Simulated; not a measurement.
Structure of amorphous Hf$_{18}$O$_{38}$Zr (periodic cell):

```xyz
57
Lattice="9.0346 0.0000 0.0000 0.0000 9.0346 0.0000 0.0000 0.0000 9.0346" Properties=species:S:1:pos:R:3 pbc="T T T"
Hf     7.1659     1.7175     5.4217
Hf     0.1585     7.1458     6.4920
Hf     3.1271     4.8626     2.9395
Hf     4.8460     8.6299     4.5847
Hf     2.8678     6.8928     0.0970
Hf     6.3674     5.6044     4.5944
Hf     5.8220     0.5852     1.6884
Hf     3.3364     0.8030     7.5426
Hf     7.4724     4.4015     7.5206
Hf     0.7682     7.3564     3.1845
Hf     4.4453     3.8847     8.9977
Hf     6.7794     6.1991     1.4788
Hf     1.2495     0.9546     4.9987
Hf     6.0509     7.5982     7.5262
Hf     0.4564     4.2442     4.8526
Hf     2.6209     1.2910     1.7228
Hf     8.5152     3.2725     1.9669
Hf     3.4558     4.2065     6.1299
O      1.3257     0.3476     3.0064
O      2.3035     6.6455     2.1379
O      6.1125     5.6680     8.5963
O      8.6330     6.1660     4.4252
O      5.7856     0.3898     6.3664
O      5.4464     3.7138     7.1439
O      4.4003     5.4792     1.3823
O      1.3218     0.8312     7.1271
O      8.4169     0.1796     5.4152
O      6.0028     8.0058     0.6191
O      7.9852     8.3254     7.8927
O      5.0083     6.9061     5.6578
O      4.6298     1.5645     0.3857
O      8.8026     2.3627     4.0783
O      8.4202     7.2791     1.7956
O      1.0494     4.3339     2.8092
O      2.3145     5.3759     4.8592
O      4.0325     0.1640     2.7252
O      3.3330     0.6024     5.4758
O      8.1261     4.4767     0.4414
O      7.4728     1.6190     1.1854
O      5.9723     7.1271     3.2560
O      3.3178     5.2394     7.9647
O      4.6390     4.4087     4.3914
O      1.2677     6.9849     8.1095
O      1.4523     7.8748     5.1131
O      6.1843     1.0024     3.7814
O      7.2344     6.2882     6.4556
O      2.0367     2.9110     5.3075
O      7.9352     2.2849     7.4145
O      4.0844     7.9583     7.9253
O      3.3672     3.2011     1.8334
O      2.3324     0.0159     0.2650
O      7.0118     4.6013     2.7909
O      3.1890     2.7960     7.7203
O      0.3129     4.9609     6.7725
O      0.9108     2.1920     0.9017
O      7.3655     3.8701     5.3993
Zr     8.9148     0.9896     8.5695
```

Computed with PBE, scalar-relativistic without spin-orbit coupling (plane waves to 420 eV, PAW).

It comes from a melt-quench run on a machine-learned potential (CHGNet), relaxed afterwards by DFT. O atoms were pushed apart under 1.9 Å during the dynamics, to hinder bonds among them. The hot cell started wider than the set density and was brought back towards it in steps. It is the lowest in DFT energy of 2 quenches. It is a model cell: composition and starting density were chosen by hand, and all elements were melted together. No dispersion term was used. Its density started from a set value of 8.81 and ended at 8.81 g/cm³. The quench (nominally 450 K/ps over its main leg) was far faster than any real one, so the model tends to hold more defects than a real film. One small periodic cell is one sample of the glass; other quenches scatter about these values. The volume was held where the preparation left it, at a PBE pressure of 1.8 GPa. Stress components on the final sampling reach 4.2 GPa.

Cut-offs for bonds: Hf-Hf 3.34 Å, Hf-O 2.60 Å, Hf-Zr 3.38 Å, O-O 1.58 Å, O-Zr 2.65 Å, Zr-Zr 3.41 Å. Two cations that share two anions don't count as bonded, nor two that share one unless they lie closer than Hf-Hf 3.25 Å, Hf-Zr 3.28 Å, Zr-Zr 3.32 Å.

Question: Give the coordination numbers, mean bond lengths and angles.

Answer: 
- Mean coordination of Hf by anions = 6.33 (2 with 5, 8 with 6, 8 with 7)
- Mean coordination of O = 3.13 (2 with 2, 29 with 3, 7 with 4)
- Mean coordination of Zr by anions = 5.00 (1 with 5)
- Mean Hf-O bond = 2.138 Å (spread 0.115 Å, 114 counted)
- Mean O-Zr bond = 2.092 Å (spread 0.099 Å, 5 counted)
- Bond angle at Hf = mean 102.5°, spread 29.1°
- Bond angle at O = mean 113.7°, spread 16.9°
- Bond angle at Zr = mean 106.3°, spread 29.3°

Question: List the pairs of like atoms that count as bonded by the rules above.

Answer: There are none by these rules.

Question: What Bader charges do the atoms carry, from a run on the zone centre alone?

Answer: Means (range): Hf +2.60 e (+2.57 to +2.64), O -1.30 e (-1.34 to -1.19), Zr +2.59 e (+2.59 to +2.59).
| atom | charge (e) |
|---|---|
| Hf1 | +2.61 |
| Hf2 | +2.61 |
| Hf3 | +2.60 |
| Hf4 | +2.60 |
| Hf5 | +2.61 |
| Hf6 | +2.63 |
| Hf7 | +2.58 |
| Hf8 | +2.62 |
| Hf9 | +2.61 |
| Hf10 | +2.59 |
| Hf11 | +2.58 |
| Hf12 | +2.61 |
| Hf13 | +2.61 |
| Hf14 | +2.64 |
| Hf15 | +2.57 |
| Hf16 | +2.59 |
| Hf17 | +2.62 |
| Hf18 | +2.61 |
| O19 | -1.32 |
| O20 | -1.31 |
| O21 | -1.32 |
| O22 | -1.34 |
| O23 | -1.34 |
| O24 | -1.32 |
| O25 | -1.33 |
| O26 | -1.28 |
| O27 | -1.27 |
| O28 | -1.29 |
| O29 | -1.28 |
| O30 | -1.30 |
| O31 | -1.33 |
| O32 | -1.34 |
| O33 | -1.26 |
| O34 | -1.32 |
| O35 | -1.30 |
| O36 | -1.32 |
| O37 | -1.29 |
| O38 | -1.29 |
| O39 | -1.34 |
| O40 | -1.33 |
| O41 | -1.25 |
| O42 | -1.32 |
| O43 | -1.19 |
| O44 | -1.28 |
| O45 | -1.31 |
| O46 | -1.31 |
| O47 | -1.31 |
| O48 | -1.29 |
| O49 | -1.29 |
| O50 | -1.31 |
| O51 | -1.30 |
| O52 | -1.33 |
| O53 | -1.26 |
| O54 | -1.28 |
| O55 | -1.30 |
| O56 | -1.34 |
| Zr57 | +2.59 |
